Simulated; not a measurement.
The parent structure is a 16-atom supercell of ZrN in the rock salt structure (space group Fm-3m, No. 225; a = 4.5528 Å) at its relaxed geometry.

Computed with PBEsol (plane waves to 420 eV, PAW, without spin-orbit coupling), earlier PAW set.

For the base:

| Property | Result |
|---|---|
| Pressure | 0.0 GPa |
| Mean distance from the defect site to its nearest host atoms | 4.30 bohr |

One thing is altered: one Zr atom is replaced by Hf, atoms relaxed at fixed cell, starting from a slightly rattled geometry.

Tabulated Pauling electronegativity and covalent radius: Zr 1.33, 1.75 Å; Hf 1.30, 1.75 Å.

Q: How does this affect the pressure?

A: The pressure goes from zero to -1.0 GPa.

Q: Predict the new largest displacement of a host atom from its site in the perfect cell.

A: The largest displacement of a host atom from its site in the perfect cell is 0.03 Å.

Q: What happens to the mean distance from the defect site to its nearest host atoms?

A: The mean distance from the defect site to its nearest host atoms decreases by 0.055 bohr (4.30 bohr → 4.25 bohr).

In so small a cell the defect repeats every few ångströms: this is an ordered compound, not a dilute defect. The final runs are not spin-polarised. An odd electron count without spin: ZrN. The defect cell is not spin-polarised.

The program is a first-principles code.
